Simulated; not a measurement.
Base system: BeS in the zinc blende structure (space group F-43m, No. 216; a = 4.876 Å). Axes: x, y, z lie along the cube axes.

Method: PBE, scalar-relativistic without spin-orbit coupling.

Strains are applied to the cell and any free atomic positions relax.

One change was made to it. Results:

```json
[
 {"quantity": "band gap", "base": "3.15 eV", "after": "2.98 eV"},
 {"quantity": "pressure (mean of the normal stresses, compression positive)", "base": "0.00 GPa", "after": "1.44 GPa"},
 {"quantity": "energy relative to the base (free energy F)", "base": "0 meV/atom", "after": "+1.6 meV/atom"}
]
```

Q: What was done to the base?
A. uniaxial strain ε_zz = −1.50 %
B. uniaxial strain ε_zz = −2.00 %
C. uniaxial strain ε_zz = +0.50 %
D. uniaxial strain ε_zz = +2.50 %

A: A, uniaxial strain ε_zz = −1.50 %. For comparison, the band gap in the other runs: uniaxial strain ε_zz = +2.50 % gives 3.09 eV; uniaxial strain ε_zz = −2.00 % gives 2.93 eV; uniaxial strain ε_zz = +0.50 % gives 3.13 eV.

Whether these cells are dynamically stable was not tested.
